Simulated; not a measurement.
Worked example: relaxation of the atoms of I (P1, 4 atoms in the cell).

Computed with PBE (plane waves, PAW).

The change in words: atoms moved at random; scf.convergence.dr2_threshold: default (1e-07 eV) → 0.001 eV; relax: default → atoms; relax.f_tol: default → 0.03 eV/Å. Reference geometry:
```yaml
crystal:
  lattice:
    - [2.39500, -3.63500, 0.00000]
    - [2.39500, 3.63500, 0.00000]
    - [0.00000, 0.00000, 9.79000]
  atoms:
    - { symbol: I, position: [0.84368, 0.83762, 0.87781] }
    - { symbol: I, position: [0.65733, 0.65732, 0.38490] }
    - { symbol: I, position: [0.34996, 0.34965, 0.60890] }
    - { symbol: I, position: [0.14903, 0.15540, 0.12839] }
```

Reference input (self-consistent single point, DFT, PBE, plane waves, default PAW files): basis.ecutwfc = 30.9 Ry; kpoints.mp_grid.grid = 6 6 3; hamiltonian.xc = pbe; hamiltonian.pseudopotentials = {kind: paw} (the program's default PAW files); scf.occupations.method = fermi_dirac; scf.occupations.width = 0.0015 Ry. This run's input differs from it in these lines:

Input:
```diff
@@ -7,6 +7,6 @@
   atoms:
-    - { symbol: I, position: [0.84368300, 0.83762300, 0.87780800] }
-    - { symbol: I, position: [0.65733100, 0.65732200, 0.38489600] }
-    - { symbol: I, position: [0.34996000, 0.34965200, 0.60890400] }
-    - { symbol: I, position: [0.14902700, 0.15540200, 0.12839200] }
+    - { symbol: I, position: [0.83857800, 0.83772200, 0.87423300] }
+    - { symbol: I, position: [0.65702700, 0.65633300, 0.38696100] }
+    - { symbol: I, position: [0.35101700, 0.34819200, 0.60780700] }
+    - { symbol: I, position: [0.15338000, 0.15775200, 0.13099900] }
 basis:
@@ -24,2 +24,6 @@
     width: 0.0015 Ry
+  convergence:
+    dr2_threshold: 1.0e-03 eV
+relax:
+  f_tol: 0.03
 output:
```

The program printed (abridged):

```
   [... SCF lines of the steps left out ...]
relax step   1: F+E_penalty+E_count = -30051.31825882 eV  Δ(F+E_penalty+E_count) = +0.000e0 eV  max|allowed force component| = 1.541e0 eV/Å  Δτ_max = 0.0000 Å  (6 SCF iters, accepted)
relax step   2: F+E_penalty+E_count = -30051.50120457 eV  Δ(F+E_penalty+E_count) = -1.829e-1 eV  max|allowed force component| = 3.183e-1 eV/Å  Δτ_max = 0.1561 Å  (4 SCF iters, accepted)
relax step   3: F+E_penalty+E_count = -30051.51973795 eV  Δ(F+E_penalty+E_count) = -1.853e-2 eV  max|allowed force component| = 9.374e-2 eV/Å  Δτ_max = 0.0449 Å  (3 SCF iters, accepted)
   [... lines left out ...]
relax step   5: F+E_penalty+E_count = -30051.56475937 eV  Δ(F+E_penalty+E_count) = -3.833e-2 eV  max|allowed force component| = 1.114e-1 eV/Å  Δτ_max = 0.1187 Å  (4 SCF iters, accepted)
relax step   6: F+E_penalty+E_count = -30051.62848030 eV  Δ(F+E_penalty+E_count) = -6.372e-2 eV  max|allowed force component| = 1.029e-1 eV/Å  Δτ_max = 0.2000 Å  (5 SCF iters, accepted)
relax step   7: F+E_penalty+E_count = -30051.63627462 eV  Δ(F+E_penalty+E_count) = -7.794e-3 eV  max|allowed force component| = 1.459e-2 eV/Å  Δτ_max = 0.0715 Å  (3 SCF iters, accepted)
solved again in the potential of the output density, both published band edges hold within their bars, but not every published eigenvalue does …
Stability not checked: this state was not tested for a lower state beside it, because too few of the mixer's solves of this state at the end of the SCF gave a …
Free energy (F): -30051.636275 eV
Internal energy: -30051.636275 eV  (E = F + TS)
E sigma→0 (E₀):  -30051.636275 eV
Fermi energy:    5.317751 eV
--- Forces (eV/Å), atoms counted from 1 ---
  atom   1  I     -0.00722929    -0.00100173    -0.01442347
  atom   2  I      0.00559808     0.00100789     0.00587648
   [... lines left out ...]
  atoms:
    - { symbol: I, position: [0.7512912566883172, 0.751518339306608, 0.8750599932836086] }
    - { symbol: I, position: [0.7485101139189939, 0.7482806015283273, 0.375002534116785] }
    - { symbol: I, position: [0.40891066392334396, 0.40882744214971434, 0.6249680026681177] }
    - { symbol: I, position: [0.09128996546934517, 0.09137261701535018, 0.12496946993148887] }
```

The run converged.  The full log also holds: “iter 3 did not close the SCF: its close was put off for the readings that it lacked (scf_convergence_deferred on its scf_iter line)”. The full log also holds: “iter 4 did not close the SCF: its close was put off for the readings that it lacked (scf_convergence_deferred on its scf_iter line)”.

Summary of the result:
```
Property                                                   Value
------------------------------------------------  --------------
Free energy E − TS (on the zero of these files)   -30051.6363 eV
Top of the valence band (on the code's own zero)         4.86 eV
Gap on the k-point mesh                                  0.94 eV
Pressure                                                0.76 GPa
Largest force (vector length)                         0.016 eV/Å
Relaxation steps                                               7
```

The starting cell has typed, rounded lattice constants, without a prior relaxation at this level. Its atoms were displaced at random from the sites of space group no. 64. For this run, on top of that: atoms moved at random. The lattice was held fixed. The atoms start as I₂ molecules but end in zigzag chains with nearly equal I–I distances. Real solid iodine at ambient pressure is made of I₂ molecules, so this is a failure of PBE, and the energy and gap above belong to the chains. Spin-orbit coupling is off. The program's pressure includes its estimate of the finite-basis (Pulay) stress.

Cost on one core of a shared machine: roughly 4 min.
